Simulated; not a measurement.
Take GaN in the wurtzite structure (space group P6_3mc, No. 186; a = 3.218 Å, c = 5.243 Å) as the base. Axes: x lies along a and z along c of the hexagonal cell.

Level of theory: Kohn–Sham DFT with the PBE functional, run with PAW and 420 eV plane waves, no spin-orbit coupling.

Base values:

The band gap is 1.71 eV. The gap character comes out as direct at Γ and the electron mass is 0.14 mₑ along c, 0.16 mₑ across (at Γ).

One thing is altered: the cell is compressed by 1.80 % along x with no lateral relaxation; the atoms relax in the strained cell.

**Question.** How does this affect the stress?

**Answer.** The stress (xx, yy, zz, yz, xz, xy; compression positive) comes out as (6.08, 2.16, 1.50, 0.00, 0.00, 0.00) GPa.

**Question.** How does this affect the largest internal atomic displacement?

**Answer.** The largest internal atomic displacement is 0.011 Å.

**Question.** How does this affect the band gap?

**Answer.** The band gap grows by 0.03 eV, from 1.71 eV to 1.74 eV.

**Question.** What does the calculation give for the gap character after the change?

**Answer.** The gap character is still direct at Γ.

**Question.** What happens to the electron mass?

**Answer.** The electron mass becomes 0.15 mₑ along z, 0.17 mₑ across (at Γ) (base: 0.14 mₑ along c, 0.16 mₑ across (at Γ)).

Effective masses come from finite differences of ±0.01 Å⁻¹. Whether these cells are dynamically stable was not tested. Labels are those of the standard path for the cell's own space group.
